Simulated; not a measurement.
## Fault energy of cubic AlN on sliding a {111} glide plane along <112>

Cell of 6 layers at fixed height, atoms free along the normal alone. Materials are held in the type named, stable or not.

Method: PBE (plane waves to 420 eV, PAW). Spin–orbit coupling is left out; PBE gaps are too small against experiment.

```json
[
 {"slide (a/6<112>)": "0.2", "γ (mJ/m²)": "941"},
 {"slide (a/6<112>)": "0.4", "γ (mJ/m²)": "1952"},
 {"slide (a/6<112>)": "0.5", "γ (mJ/m²)": "(withheld)"},
 {"slide (a/6<112>)": "0.6", "γ (mJ/m²)": "1917"},
 {"slide (a/6<112>)": "0.8", "γ (mJ/m²)": "837"},
 {"slide (a/6<112>)": "1.25", "γ (mJ/m²)": "3124"}
]
```

Question: What belongs in the gaps?

Answer: 
- 0.5, γ (mJ/m²): 2081
